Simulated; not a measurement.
**How far PBE and r2SCAN part for NbAs, pressure 30 GPa**

Start from NbAs (space group I4_1md, No. 109; a = 3.474 Å, c = 11.749 Å).

(Cell as relaxed with PBE.)

Levels (PAW): PBE (420 eV, without spin-orbit coupling); r2SCAN (500 eV, spin-orbit coupling left out).

Each level relaxes its own structure.

```json
[
 {"base": "volume per atom", "PBE": "17.72 Å³", "r2SCAN": "17.59 Å³"},
 {"base": "lattice parameter a", "PBE": "3.474 Å", "r2SCAN": "3.458 Å"},
 {"base": "band gap", "PBE": "zero", "r2SCAN": "zero"}
]
```

It is then changed as follows: cell and atoms relaxed at a pressure of 30 GPa.

```
quantity                 PBE  r2SCAN
-------------------  -------  ------
lattice parameter a  3.349 Å     ___
c/a ratio              3.283     ___
```

Q: Given the PBE results, estimate those of r2SCAN.

A: 
- lattice parameter a, r2SCAN: 3.338 Å
- c/a ratio, r2SCAN: 3.310

PBE's lattice parameter a lies 0.011 Å above r2SCAN's (0.3 %); PBE's c/a ratio lies 0.027 below r2SCAN's. Neither level is exact; r2SCAN is the comparison here, not a measurement.

Load acts through the strain it causes; cell and atoms are relaxed under it. Stability against distortions was not tested. Competing high-pressure phases were not computed. The final runs are not spin-polarised. NbAs is a Weyl semimetal, so its zero gap is a property of the material.
